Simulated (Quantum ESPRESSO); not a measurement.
# Quantum ESPRESSO run on Mg3Cu (Imm2, 4 atoms in the cell): self-consistent single point

Method: PBEsol, SSSP 1.1.2 efficiency (PBE) pseudopotentials (plane waves; Quantum ESPRESSO 7.5).

This input was run:

```fortran
&control
   calculation = 'scf',
   outdir = './work',
   pseudo_dir = './',
   tprnfor = .true.,
   tstress = .true.,
/
&system
   ibrav = 0,
   nat = 4,
   ntyp = 2,
   ecutwfc = 50,
   ecutrho = 400,
   occupations = 'smearing',
   smearing = 'gauss',
   degauss = 0.0073499,
   input_dft = 'pbesol',
/
&electrons
   conv_thr = 1e-10,
   mixing_beta = 0.7,
/
ATOMIC_SPECIES
Mg    24.3050  Mg.pbe-n-kjpaw_psl.0.3.0.UPF
Cu    63.5460  Cu_pbe_v1.2.uspp.F.UPF
CELL_PARAMETERS angstrom
  -1.6216750000     4.7746400000     2.3858200000
   1.6216750000    -4.7746400000     2.3858200000
   1.6216750000     4.7746400000    -2.3858200000
ATOMIC_POSITIONS crystal
Mg    0.2075000000    0.9255000000    0.2820000000
Mg    0.6435000000    0.9255000000    0.7180000000
Mg    0.9133900000    0.4133900000    0.5000000000
Cu    0.4022900000    0.4022900000    0.0000000000
K_POINTS automatic
9 9 9  1 1 1
```

Output (repeated stretches shortened):

```
     file Mg.pbe-n-kjpaw_psl.0.3.0.UPF: wavefunction(s)  3S renormalized

     Message from routine setup:
     using ibrav=0 with symmetry is DISCOURAGED, use correct ibrav instead
     G-vector sticks info
     --------------------
     sticks:   dense  smooth     PW     G-vecs:    dense   smooth      PW
     Sum        2733    1367    467                67503    23829    4883

     bravais-lattice index     =            0
     lattice parameter (alat)  =      10.5418  a.u.
     unit-cell volume          =     498.6533 (a.u.)^3
     number of atoms/cell      =            4
     number of atomic types    =            2
     number of electrons       =        25.00
     number of Kohn-Sham states=           17
     kinetic-energy cutoff     =      50.0000  Ry
     charge density cutoff     =     400.0000  Ry
     scf convergence threshold =      1.0E-10
     mixing beta               =       0.7000
     number of iterations used =            8  plain     mixing
     Exchange-correlation= PBESOL
                           (   1   4  10   8   0   0   0)

     crystal axes: (cart. coord. in units of alat)
               a(1) = (  -0.290703   0.855907   0.427685 )
               a(2) = (   0.290703  -0.855907   0.427685 )
               a(3) = (   0.290703   0.855907  -0.427685 )

     reciprocal axes: (cart. coord. in units 2 pi/alat)
               b(1) = (  0.000000  0.584175  1.169085 )
               b(2) = (  1.719967  0.000000  1.169085 )
               b(3) = (  1.719967  0.584175  0.000000 )

     ./Mg.pbe-n-kjpaw_psl.0.3.0.UPF
     Pseudo is Projector augmented-wave + core cor, Zval =  2.0
     Shape of augmentation charge: PSQ
     Using radial grid of 1129 points,  4 beta functions with:
     Q(r) pseudized with 0 coefficients

     ./Cu_pbe_v1.2.uspp.F.UPF
     Pseudo is Ultrasoft + core correction, Zval = 19.0
     Using radial grid of  867 points,  6 beta functions with:
     Q(r) pseudized with  8 coefficients,  rinner =    1.150   1.150   1.150
                                                       1.150   1.150

     atomic species   valence    mass     pseudopotential
     Mg                2.00    24.30500     Mg( 1.00)
     Cu               19.00    63.54600     Cu( 1.00)

      4 Sym. Ops. (no inversion) found

   Cartesian axes

     site n.     atom                  positions (alat units)
         1        Mg     tau(   1) = (   0.2907033  -0.3731756   0.3639597  )
         2        Mg     tau(   2) = (   0.2907033   0.3731756   0.3639597  )
         3        Mg     tau(   3) = (   0.0000000   0.8559073   0.3536012  )
         4        Cu     tau(   4) = (   0.0000000   0.0000000   0.3441066  )

     number of k points=   125  Gaussian smearing, width (Ry)=  0.0073

     Number of k-points >= 100: set verbosity='high' to print them.

     Dense  grid:    67503 G-vectors     FFT dimensions: (  72,  72,  72)

     Smooth grid:    23829 G-vectors     FFT dimensions: (  48,  48,  48)

     Initial potential from superposition of free atoms

     starting charge      23.9972, renormalised to      25.0000

     Self-consistent Calculation

     iteration #  1     ecut=    50.00 Ry     beta= 0.70
     Davidson diagonalization with overlap
     ethr =  1.00E-02,  avg # of iterations =  3.3

     total energy              =    -495.72878930 Ry
     estimated scf accuracy    <       7.54336251 Ry

     iteration #  2     ecut=    50.00 Ry     beta= 0.70
     Davidson diagonalization with overlap
     ethr =  1.00E-02,  avg # of iterations =  3.0

     total energy              =    -500.17180248 Ry
     estimated scf accuracy    <      26.28510725 Ry

     iteration #  3     ecut=    50.00 Ry     beta= 0.70
     Davidson diagonalization with overlap
     ethr =  1.00E-02,  avg # of iterations =  2.0

     total energy              =    -501.65801823 Ry
     estimated scf accuracy    <       3.63168063 Ry

   [... 20 blocks of this kind left out ...]

     iteration # 24     ecut=    50.00 Ry     beta= 0.70
     Davidson diagonalization with overlap
     c_bands:  3 eigenvalues not converged
     c_bands:  1 eigenvalues not converged
     ethr =  1.47E-10,  avg # of iterations =  9.9

     total energy              =    -501.65012796 Ry
     estimated scf accuracy    <          1.9E-09 Ry

     iteration # 25     ecut=    50.00 Ry     beta= 0.70
     Davidson diagonalization with overlap
     ethr =  7.72E-12,  avg # of iterations =  9.9

     End of self-consistent calculation

     Number of k-points >= 100: set verbosity='high' to print the bands.

     the Fermi energy is     6.0782 ev

!    total energy              =    -501.65012797 Ry
     estimated scf accuracy    <          6.3E-11 Ry
     smearing contrib. (-TS)   =      -0.00050126 Ry
     internal energy E=F+TS    =    -501.64962671 Ry

     The total energy is F=E-TS. E is the sum of the following terms:
     one-electron contribution =    -456.67016735 Ry
     hartree contribution      =     235.16645437 Ry
     xc contribution           =     -43.17735946 Ry
     ewald contribution        =    -145.60915509 Ry
     one-center paw contrib.   =     -91.35939918 Ry

     convergence has been achieved in  25 iterations

     Forces acting on atoms (cartesian axes, Ry/au):

     atom    1 type  1   force =     0.00000000    0.00131750   -0.00079867
     atom    2 type  1   force =     0.00000000   -0.00131750   -0.00079867
     atom    3 type  1   force =     0.00000000    0.00000000    0.00028298
     atom    4 type  2   force =     0.00000000    0.00000000    0.00131437

     Total force =     0.002560     Total SCF correction =     0.000002

          total   stress  (Ry/bohr**3)                   (kbar)     P=       -2.37
   0.00000150   0.00000000   0.00000000            0.22        0.00        0.00
   0.00000000  -0.00003100   0.00000000            0.00       -4.56        0.00
   0.00000000   0.00000000  -0.00001887            0.00        0.00       -2.78

   JOB DONE.
```

The run converged in 25 iterations.

The starting cell comes from a database of computed structures (which also holds hypothetical and non-ambient phases and stackings), without a prior relaxation at this level. Spin polarisation is off.

Cost on one core of a shared machine: roughly 9 min.
